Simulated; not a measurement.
A periodic model of molten indium oxide (In40O60): The frame is taken from the liquid, at a set temperature of 2400 K (mean kinetic temperature of the stretch 2455 K), run with the CHGNet potential and a short-range wall. O atoms were pushed apart under 1.9 Å during the dynamics, to hinder bonds among them. The volume is set by the preparation, not predicted. It is a model cell: composition and starting density were chosen by hand, and all elements were melted together. Levels lie close to the Fermi energy in this frame, and no moments were tried. The stretch lasted under a few ps.

```
CELL_PARAMETERS angstrom
     11.42361     0.00000     0.00000
      0.00000    11.42361     0.00000
      0.00000     0.00000    11.42361
ATOMIC_POSITIONS crystal
  In 0.36477 0.77177 0.28722
  In 0.43612 0.80695 0.68670
  In 0.13931 0.68877 0.12080
  In 0.62745 0.73921 0.01216
  In 0.96302 0.57316 0.82330
  In 0.09969 0.53608 0.36604
  In 0.75902 0.74794 0.38288
  In 0.87521 0.60560 0.05296
  In 0.45512 0.36272 0.71246
  In 0.18055 0.34598 0.78981
  In 0.10653 0.39355 0.10022
  In 0.56839 0.99909 0.43240
  In 0.97701 0.70940 0.55625
  In 0.29450 0.02806 0.51579
  In 0.06409 0.06246 0.01617
  In 0.24138 0.61275 0.64070
  In 0.71729 0.95575 0.15802
  In 0.81622 0.25808 0.09137
  In 0.79221 0.96399 0.61209
  In 0.64514 0.24224 0.50809
  In 0.21820 0.92202 0.74787
  In 0.37618 0.17751 0.94572
  In 0.89716 0.87887 0.87142
  In 0.38137 0.45463 0.16386
  In 0.29153 0.03060 0.23486
  In 0.83123 0.43267 0.55088
  In 0.59213 0.09047 0.78059
  In 0.63007 0.48329 0.28185
  In 0.56011 0.23571 0.14671
  In 0.87895 0.30269 0.83785
  In 0.45830 0.93111 0.98639
  In 0.02564 0.96203 0.31207
  In 0.31770 0.65365 0.92022
  In 0.70911 0.71111 0.73487
  In 0.11400 0.21246 0.31074
  In 0.01041 0.15432 0.58525
  In 0.59979 0.47720 0.96967
  In 0.50053 0.58890 0.50782
  In 0.81131 0.16208 0.31289
  In 0.30002 0.30315 0.49358
  O  0.93299 0.17444 0.95973
  O  0.67299 0.89052 0.33682
  O  0.26255 0.78182 0.03686
  O  0.38105 0.98973 0.69210
  O  0.47497 0.77076 0.86427
  O  0.82536 0.30801 0.43562
  O  0.65444 0.10180 0.26034
  O  0.13322 0.00029 0.59717
  O  0.06628 0.92793 0.86671
  O  0.27348 0.14261 0.37639
  O  0.55666 0.30511 0.83896
  O  0.74841 0.65268 0.17098
  O  0.30849 0.48944 0.80744
  O  0.52912 0.63840 0.68381
  O  0.90060 0.01533 0.19742
  O  0.79089 0.84609 0.02375
  O  0.57617 0.64080 0.32869
  O  0.56733 0.41519 0.57495
  O  0.11291 0.08012 0.18032
  O  0.53699 0.33407 0.30861
  O  0.32433 0.45432 0.58640
  O  0.54507 0.09671 0.94947
  O  0.70154 0.81631 0.55688
  O  0.28967 0.60688 0.26698
  O  0.40077 0.09654 0.12282
  O  0.24334 0.75009 0.76727
  O  0.51618 0.85572 0.12834
  O  0.27849 0.24453 0.65581
  O  0.77563 0.28739 0.66648
  O  0.73586 0.07937 0.47154
  O  0.39230 0.95363 0.39602
  O  0.22698 0.54541 0.05284
  O  0.73769 0.93300 0.78647
  O  0.16842 0.67206 0.47506
  O  0.01537 0.69741 0.97836
  O  0.94328 0.55109 0.46666
  O  0.56737 0.01890 0.61532
  O  0.44801 0.34664 0.02855
  O  0.72761 0.36040 0.94503
  O  0.94463 0.01272 0.68259
  O  0.12439 0.36868 0.45443
  O  0.03305 0.27391 0.71264
  O  0.46115 0.18715 0.50170
  O  0.93337 0.82995 0.41047
  O  0.16907 0.24350 0.96824
  O  0.98535 0.28315 0.19829
  O  0.69574 0.11897 0.05758
  O  0.09390 0.50773 0.71170
  O  0.73458 0.39838 0.18434
  O  0.42562 0.74207 0.49986
  O  0.21599 0.36346 0.23348
  O  0.94294 0.75995 0.74207
  O  0.00481 0.11292 0.42588
  O  0.21214 0.86476 0.26630
  O  0.99583 0.57424 0.22650
  O  0.01484 0.42291 0.94723
  O  0.26184 0.03195 0.93919
  O  0.47098 0.60977 0.05616
  O  0.68688 0.62530 0.88288
  O  0.80937 0.58326 0.65151
```

Computed with PBE, scalar-relativistic without spin-orbit coupling (plane waves to 420 eV, PAW). Sampling: the zone centre alone; Fermi-Dirac width 0.1 eV; no spin polarisation. One k-point is coarse where levels lie close to the Fermi energy, as here: forces can move by some tenths of an eV/Å on a denser mesh.

Problem. What static pressure (without the ions' kinetic part) does the frame have on this sampling and cutoff?

Solution. 0.23 GPa

Problem. Give the DFT forces beside those of the CHGNet potential, and the mean absolute difference of the components.

Solution. 
```json
[
 {"atom": "In1", "Fx": "1.09", "Fy": "-0.83", "Fz": "1.43", "Fx CHGNet": "1.00", "Fy CHGNet": "-0.70", "Fz CHGNet": "1.12"},
 {"atom": "In2", "Fx": "1.48", "Fy": "-0.52", "Fz": "-1.24", "Fx CHGNet": "1.68", "Fy CHGNet": "-0.74", "Fz CHGNet": "-1.16"},
 {"atom": "In3", "Fx": "-0.52", "Fy": "-0.28", "Fz": "1.45", "Fx CHGNet": "-0.57", "Fy CHGNet": "-0.47", "Fz CHGNet": "1.79"},
 {"atom": "In4", "Fx": "-0.63", "Fy": "-0.12", "Fz": "1.99", "Fx CHGNet": "-0.56", "Fy CHGNet": "-0.26", "Fz CHGNet": "1.85"},
 {"atom": "In5", "Fx": "1.77", "Fy": "0.74", "Fz": "-1.43", "Fx CHGNet": "1.57", "Fy CHGNet": "0.73", "Fz CHGNet": "-0.91"},
 {"atom": "In6", "Fx": "1.10", "Fy": "-1.13", "Fz": "0.96", "Fx CHGNet": "1.30", "Fy CHGNet": "-0.95", "Fz CHGNet": "0.66"},
 {"atom": "In7", "Fx": "0.02", "Fy": "-0.57", "Fz": "-0.20", "Fx CHGNet": "-0.12", "Fy CHGNet": "-0.70", "Fz CHGNet": "-0.33"},
 {"atom": "In8", "Fx": "0.19", "Fy": "0.17", "Fz": "2.76", "Fx CHGNet": "0.24", "Fy CHGNet": "0.10", "Fz CHGNet": "2.27"},
 {"atom": "In9", "Fx": "-1.89", "Fy": "1.58", "Fz": "-1.47", "Fx CHGNet": "-2.01", "Fy CHGNet": "1.40", "Fz CHGNet": "-1.50"},
 {"atom": "In10", "Fx": "-0.38", "Fy": "0.38", "Fz": "0.19", "Fx CHGNet": "-0.39", "Fy CHGNet": "0.52", "Fz CHGNet": "0.35"},
 {"atom": "In11", "Fx": "-0.27", "Fy": "-0.21", "Fz": "-1.50", "Fx CHGNet": "-0.55", "Fy CHGNet": "-0.22", "Fz CHGNet": "-1.38"},
 {"atom": "In12", "Fx": "-0.42", "Fy": "0.07", "Fz": "-0.51", "Fx CHGNet": "-0.22", "Fy CHGNet": "0.46", "Fz CHGNet": "-0.18"},
 {"atom": "In13", "Fx": "0.53", "Fy": "-0.12", "Fz": "-0.11", "Fx CHGNet": "0.38", "Fy CHGNet": "-0.27", "Fz CHGNet": "0.04"},
 {"atom": "In14", "Fx": "-0.19", "Fy": "0.82", "Fz": "2.68", "Fx CHGNet": "-0.06", "Fy CHGNet": "0.91", "Fz CHGNet": "2.34"},
 {"atom": "In15", "Fx": "1.13", "Fy": "0.53", "Fz": "-3.35", "Fx CHGNet": "0.91", "Fy CHGNet": "0.32", "Fz CHGNet": "-3.08"},
 {"atom": "In16", "Fx": "-1.04", "Fy": "-1.87", "Fz": "-0.52", "Fx CHGNet": "-0.97", "Fy CHGNet": "-1.82", "Fz CHGNet": "-0.27"},
 {"atom": "In17", "Fx": "0.26", "Fy": "-0.12", "Fz": "0.37", "Fx CHGNet": "0.33", "Fy CHGNet": "0.01", "Fz CHGNet": "0.42"},
 {"atom": "In18", "Fx": "1.70", "Fy": "0.32", "Fz": "-1.55", "Fx CHGNet": "1.24", "Fy CHGNet": "0.34", "Fz CHGNet": "-1.12"},
 {"atom": "In19", "Fx": "-0.69", "Fy": "0.08", "Fz": "-0.81", "Fx CHGNet": "-0.92", "Fy CHGNet": "0.13", "Fz CHGNet": "-0.74"},
 {"atom": "In20", "Fx": "-0.75", "Fy": "1.32", "Fz": "1.11", "Fx CHGNet": "-0.62", "Fy CHGNet": "1.24", "Fz CHGNet": "0.97"},
 {"atom": "In21", "Fx": "-3.13", "Fy": "3.11", "Fz": "2.28", "Fx CHGNet": "-2.94", "Fy CHGNet": "2.80", "Fz CHGNet": "2.14"},
 {"atom": "In22", "Fx": "-2.33", "Fy": "1.15", "Fz": "0.82", "Fx CHGNet": "-2.03", "Fy CHGNet": "1.26", "Fz CHGNet": "0.64"},
 {"atom": "In23", "Fx": "-0.09", "Fy": "0.88", "Fz": "0.12", "Fx CHGNet": "-0.04", "Fy CHGNet": "0.87", "Fz CHGNet": "0.06"},
 {"atom": "In24", "Fx": "-2.87", "Fy": "1.76", "Fz": "0.26", "Fx CHGNet": "-2.55", "Fy CHGNet": "1.79", "Fz CHGNet": "0.31"},
 {"atom": "In25", "Fx": "0.03", "Fy": "-1.18", "Fz": "-0.28", "Fx CHGNet": "-0.13", "Fy CHGNet": "-1.38", "Fz CHGNet": "-0.08"},
 {"atom": "In26", "Fx": "0.52", "Fy": "1.33", "Fz": "2.06", "Fx CHGNet": "0.43", "Fy CHGNet": "0.93", "Fz CHGNet": "1.94"},
 {"atom": "In27", "Fx": "0.81", "Fy": "0.03", "Fz": "-1.33", "Fx CHGNet": "0.76", "Fy CHGNet": "0.11", "Fz CHGNet": "-1.51"},
 {"atom": "In28", "Fx": "0.49", "Fy": "1.40", "Fz": "0.46", "Fx CHGNet": "0.51", "Fy CHGNet": "1.52", "Fz CHGNet": "0.43"},
 {"atom": "In29", "Fx": "-0.36", "Fy": "-1.92", "Fz": "0.68", "Fx CHGNet": "0.14", "Fy CHGNet": "-1.69", "Fz CHGNet": "0.55"},
 {"atom": "In30", "Fx": "0.42", "Fy": "-0.74", "Fz": "-1.47", "Fx CHGNet": "0.29", "Fy CHGNet": "-0.46", "Fz CHGNet": "-1.19"},
 {"atom": "In31", "Fx": "-3.28", "Fy": "0.91", "Fz": "-1.17", "Fx CHGNet": "-2.99", "Fy CHGNet": "0.64", "Fz CHGNet": "-1.11"},
 {"atom": "In32", "Fx": "0.17", "Fy": "-2.10", "Fz": "0.74", "Fx CHGNet": "0.17", "Fy CHGNet": "-2.00", "Fz CHGNet": "0.41"},
 {"atom": "In33", "Fx": "0.74", "Fy": "-1.04", "Fz": "0.32", "Fx CHGNet": "0.71", "Fy CHGNet": "-1.00", "Fz CHGNet": "0.49"},
 {"atom": "In34", "Fx": "-0.87", "Fy": "0.82", "Fz": "-3.61", "Fx CHGNet": "-0.75", "Fy CHGNet": "1.11", "Fz CHGNet": "-3.37"},
 {"atom": "In35", "Fx": "-0.52", "Fy": "3.56", "Fz": "0.38", "Fx CHGNet": "-0.56", "Fy CHGNet": "3.34", "Fz CHGNet": "0.33"},
 {"atom": "In36", "Fx": "0.44", "Fy": "0.40", "Fz": "4.05", "Fx CHGNet": "0.37", "Fy CHGNet": "0.72", "Fz CHGNet": "3.78"},
 {"atom": "In37", "Fx": "-1.53", "Fy": "-0.54", "Fz": "-0.62", "Fx CHGNet": "-1.60", "Fy CHGNet": "-0.51", "Fz CHGNet": "-0.60"},
 {"atom": "In38", "Fx": "0.84", "Fy": "-2.27", "Fz": "0.78", "Fx CHGNet": "0.85", "Fy CHGNet": "-2.30", "Fz CHGNet": "0.66"},
 {"atom": "In39", "Fx": "2.55", "Fy": "0.02", "Fz": "2.07", "Fx CHGNet": "2.54", "Fy CHGNet": "-0.02", "Fz CHGNet": "1.63"},
 {"atom": "In40", "Fx": "0.12", "Fy": "0.57", "Fz": "-1.99", "Fx CHGNet": "0.22", "Fy CHGNet": "0.42", "Fz CHGNet": "-1.73"},
 {"atom": "O41", "Fx": "-1.43", "Fy": "0.33", "Fz": "0.09", "Fx CHGNet": "-1.32", "Fy CHGNet": "0.26", "Fz CHGNet": "-0.10"},
 {"atom": "O42", "Fx": "-0.02", "Fy": "-0.02", "Fz": "-2.13", "Fx CHGNet": "-0.07", "Fy CHGNet": "-0.14", "Fz CHGNet": "-2.11"},
 {"atom": "O43", "Fx": "0.94", "Fy": "1.00", "Fz": "-0.23", "Fx CHGNet": "1.24", "Fy CHGNet": "1.11", "Fz CHGNet": "-0.29"},
 {"atom": "O44", "Fx": "-0.97", "Fy": "-1.39", "Fz": "0.03", "Fx CHGNet": "-1.11", "Fy CHGNet": "-1.35", "Fz CHGNet": "0.21"},
 {"atom": "O45", "Fx": "0.32", "Fy": "1.66", "Fz": "1.61", "Fx CHGNet": "0.15", "Fy CHGNet": "1.48", "Fz CHGNet": "1.44"},
 {"atom": "O46", "Fx": "-1.51", "Fy": "-1.88", "Fz": "-2.04", "Fx CHGNet": "-1.48", "Fy CHGNet": "-1.93", "Fz CHGNet": "-1.98"},
 {"atom": "O47", "Fx": "-2.13", "Fy": "0.91", "Fz": "0.77", "Fx CHGNet": "-2.25", "Fy CHGNet": "0.80", "Fz CHGNet": "0.45"},
 {"atom": "O48", "Fx": "1.79", "Fy": "-0.44", "Fz": "-0.21", "Fx CHGNet": "1.63", "Fy CHGNet": "-0.37", "Fz CHGNet": "-0.14"},
 {"atom": "O49", "Fx": "0.31", "Fy": "1.29", "Fz": "1.77", "Fx CHGNet": "0.72", "Fy CHGNet": "1.35", "Fz CHGNet": "1.55"},
 {"atom": "O50", "Fx": "-1.31", "Fy": "1.53", "Fz": "0.09", "Fx CHGNet": "-1.31", "Fy CHGNet": "1.50", "Fz CHGNet": "-0.10"},
 {"atom": "O51", "Fx": "-0.69", "Fy": "-1.30", "Fz": "-0.49", "Fx CHGNet": "-0.72", "Fy CHGNet": "-0.94", "Fz CHGNet": "-0.54"},
 {"atom": "O52", "Fx": "-0.64", "Fy": "-0.02", "Fz": "-0.67", "Fx CHGNet": "-0.66", "Fy CHGNet": "0.26", "Fz CHGNet": "-0.35"},
 {"atom": "O53", "Fx": "0.94", "Fy": "0.35", "Fz": "0.51", "Fx CHGNet": "1.04", "Fy CHGNet": "0.37", "Fz CHGNet": "0.55"},
 {"atom": "O54", "Fx": "0.56", "Fy": "0.79", "Fz": "0.28", "Fx CHGNet": "0.36", "Fy CHGNet": "0.88", "Fz CHGNet": "0.19"},
 {"atom": "O55", "Fx": "-1.94", "Fy": "0.36", "Fz": "0.07", "Fx CHGNet": "-1.87", "Fy CHGNet": "0.57", "Fz CHGNet": "0.19"},
 {"atom": "O56", "Fx": "-0.77", "Fy": "-0.35", "Fz": "-0.26", "Fx CHGNet": "-0.72", "Fy CHGNet": "-0.23", "Fz CHGNet": "-0.24"},
 {"atom": "O57", "Fx": "-0.05", "Fy": "0.13", "Fz": "2.00", "Fx CHGNet": "-0.27", "Fy CHGNet": "0.34", "Fz CHGNet": "1.73"},
 {"atom": "O58", "Fx": "0.94", "Fy": "0.17", "Fz": "-1.36", "Fx CHGNet": "0.52", "Fy CHGNet": "0.02", "Fz CHGNet": "-0.95"},
 {"atom": "O59", "Fx": "1.75", "Fy": "-0.87", "Fz": "1.81", "Fx CHGNet": "1.87", "Fy CHGNet": "-0.79", "Fz CHGNet": "1.85"},
 {"atom": "O60", "Fx": "-1.35", "Fy": "-0.17", "Fz": "-0.72", "Fx CHGNet": "-1.14", "Fy CHGNet": "-0.29", "Fz CHGNet": "-0.70"},
 {"atom": "O61", "Fx": "1.67", "Fy": "1.96", "Fz": "-0.59", "Fx CHGNet": "1.78", "Fy CHGNet": "2.02", "Fz CHGNet": "-0.68"},
 {"atom": "O62", "Fx": "-1.41", "Fy": "-1.50", "Fz": "-1.34", "Fx CHGNet": "-1.71", "Fy CHGNet": "-1.27", "Fz CHGNet": "-1.06"},
 {"atom": "O63", "Fx": "0.62", "Fy": "-1.44", "Fz": "0.54", "Fx CHGNet": "0.54", "Fy CHGNet": "-1.51", "Fz CHGNet": "0.60"},
 {"atom": "O64", "Fx": "0.48", "Fy": "-0.34", "Fz": "0.05", "Fx CHGNet": "0.20", "Fy CHGNet": "-0.41", "Fz CHGNet": "-0.11"},
 {"atom": "O65", "Fx": "1.93", "Fy": "1.32", "Fz": "-0.81", "Fx CHGNet": "2.01", "Fy CHGNet": "1.25", "Fz CHGNet": "-0.85"},
 {"atom": "O66", "Fx": "1.07", "Fy": "-1.56", "Fz": "-0.85", "Fx CHGNet": "0.86", "Fy CHGNet": "-1.24", "Fz CHGNet": "-0.63"},
 {"atom": "O67", "Fx": "1.71", "Fy": "-0.91", "Fz": "1.16", "Fx CHGNet": "1.44", "Fy CHGNet": "-0.96", "Fz CHGNet": "1.16"},
 {"atom": "O68", "Fx": "0.34", "Fy": "-0.79", "Fz": "2.82", "Fx CHGNet": "0.50", "Fy CHGNet": "-0.88", "Fz CHGNet": "2.71"},
 {"atom": "O69", "Fx": "0.44", "Fy": "-0.04", "Fz": "0.60", "Fx CHGNet": "0.44", "Fy CHGNet": "0.30", "Fz CHGNet": "0.44"},
 {"atom": "O70", "Fx": "0.63", "Fy": "0.73", "Fz": "0.25", "Fx CHGNet": "0.78", "Fy CHGNet": "0.71", "Fz CHGNet": "0.31"},
 {"atom": "O71", "Fx": "1.86", "Fy": "-1.55", "Fz": "-2.23", "Fx CHGNet": "1.39", "Fy CHGNet": "-1.55", "Fz CHGNet": "-2.11"},
 {"atom": "O72", "Fx": "0.14", "Fy": "-1.86", "Fz": "-0.45", "Fx CHGNet": "0.20", "Fy CHGNet": "-1.80", "Fz CHGNet": "-0.33"},
 {"atom": "O73", "Fx": "-1.01", "Fy": "-0.42", "Fz": "0.57", "Fx CHGNet": "-1.09", "Fy CHGNet": "-0.46", "Fz CHGNet": "0.66"},
 {"atom": "O74", "Fx": "-1.12", "Fy": "0.18", "Fz": "1.67", "Fx CHGNet": "-0.94", "Fy CHGNet": "0.27", "Fz CHGNet": "1.62"},
 {"atom": "O75", "Fx": "-1.42", "Fy": "-0.53", "Fz": "-0.47", "Fx CHGNet": "-1.58", "Fy CHGNet": "-0.84", "Fz CHGNet": "-0.71"},
 {"atom": "O76", "Fx": "-0.63", "Fy": "0.66", "Fz": "-0.07", "Fx CHGNet": "-0.35", "Fy CHGNet": "0.68", "Fz CHGNet": "0.16"},
 {"atom": "O77", "Fx": "1.53", "Fy": "0.02", "Fz": "1.35", "Fx CHGNet": "1.54", "Fy CHGNet": "0.16", "Fz CHGNet": "1.51"},
 {"atom": "O78", "Fx": "0.82", "Fy": "-0.28", "Fz": "1.31", "Fx CHGNet": "0.42", "Fy CHGNet": "-0.26", "Fz CHGNet": "1.24"},
 {"atom": "O79", "Fx": "2.74", "Fy": "-0.56", "Fz": "0.44", "Fx CHGNet": "2.70", "Fy CHGNet": "-0.60", "Fz CHGNet": "0.45"},
 {"atom": "O80", "Fx": "-0.89", "Fy": "0.50", "Fz": "-0.07", "Fx CHGNet": "-0.65", "Fy CHGNet": "0.20", "Fz CHGNet": "0.18"},
 {"atom": "O81", "Fx": "0.38", "Fy": "-1.15", "Fz": "-0.84", "Fx CHGNet": "0.25", "Fy CHGNet": "-1.22", "Fz CHGNet": "-0.92"},
 {"atom": "O82", "Fx": "-1.50", "Fy": "0.15", "Fz": "0.72", "Fx CHGNet": "-1.44", "Fy CHGNet": "0.15", "Fz CHGNet": "0.67"},
 {"atom": "O83", "Fx": "0.70", "Fy": "0.18", "Fz": "-0.11", "Fx CHGNet": "0.52", "Fy CHGNet": "0.16", "Fz CHGNet": "-0.07"},
 {"atom": "O84", "Fx": "-0.23", "Fy": "-0.55", "Fz": "0.52", "Fx CHGNet": "-0.06", "Fy CHGNet": "-0.51", "Fz CHGNet": "0.52"},
 {"atom": "O85", "Fx": "1.29", "Fy": "1.00", "Fz": "-0.57", "Fx CHGNet": "1.56", "Fy CHGNet": "0.57", "Fz CHGNet": "-0.48"},
 {"atom": "O86", "Fx": "-1.48", "Fy": "0.11", "Fz": "-0.33", "Fx CHGNet": "-1.32", "Fy CHGNet": "0.18", "Fz CHGNet": "-0.20"},
 {"atom": "O87", "Fx": "0.92", "Fy": "1.30", "Fz": "0.54", "Fx CHGNet": "1.06", "Fy CHGNet": "1.16", "Fz CHGNet": "0.70"},
 {"atom": "O88", "Fx": "-0.52", "Fy": "1.06", "Fz": "0.23", "Fx CHGNet": "-0.53", "Fy CHGNet": "0.89", "Fz CHGNet": "0.29"},
 {"atom": "O89", "Fx": "1.22", "Fy": "-1.73", "Fz": "-2.15", "Fx CHGNet": "1.24", "Fy CHGNet": "-2.08", "Fz CHGNet": "-1.92"},
 {"atom": "O90", "Fx": "-1.77", "Fy": "1.82", "Fz": "-0.12", "Fx CHGNet": "-1.60", "Fy CHGNet": "1.74", "Fz CHGNet": "-0.21"},
 {"atom": "O91", "Fx": "1.55", "Fy": "-0.06", "Fz": "0.43", "Fx CHGNet": "1.76", "Fy CHGNet": "0.14", "Fz CHGNet": "0.34"},
 {"atom": "O92", "Fx": "-0.43", "Fy": "-1.89", "Fz": "-1.08", "Fx CHGNet": "-0.43", "Fy CHGNet": "-2.10", "Fz CHGNet": "-1.35"},
 {"atom": "O93", "Fx": "-0.63", "Fy": "-0.85", "Fz": "-4.17", "Fx CHGNet": "-0.63", "Fy CHGNet": "-0.91", "Fz CHGNet": "-4.07"},
 {"atom": "O94", "Fx": "-1.66", "Fy": "0.80", "Fz": "-0.09", "Fx CHGNet": "-1.52", "Fy CHGNet": "0.76", "Fz CHGNet": "-0.02"},
 {"atom": "O95", "Fx": "1.07", "Fy": "0.88", "Fz": "-2.69", "Fx CHGNet": "1.19", "Fy CHGNet": "0.73", "Fz CHGNet": "-2.80"},
 {"atom": "O96", "Fx": "-2.27", "Fy": "1.01", "Fz": "-1.51", "Fx CHGNet": "-2.10", "Fy CHGNet": "1.28", "Fz CHGNet": "-1.71"},
 {"atom": "O97", "Fx": "1.29", "Fy": "-0.96", "Fz": "-0.89", "Fx CHGNet": "1.00", "Fy CHGNet": "-1.00", "Fz CHGNet": "-0.97"},
 {"atom": "O98", "Fx": "1.71", "Fy": "-1.77", "Fz": "-0.68", "Fx CHGNet": "1.63", "Fy CHGNet": "-1.68", "Fz CHGNet": "-0.80"},
 {"atom": "O99", "Fx": "0.76", "Fy": "-1.17", "Fz": "2.38", "Fx CHGNet": "0.49", "Fy CHGNet": "-1.06", "Fz CHGNet": "2.06"},
 {"atom": "O100", "Fx": "0.72", "Fy": "-0.26", "Fz": "0.84", "Fx CHGNet": "0.76", "Fy CHGNet": "-0.07", "Fz CHGNet": "0.81"}
]
```
(forces in eV/Å)
Mean absolute difference 0.146 eV/Å against an r.m.s. DFT component of 1.27 eV/Å.
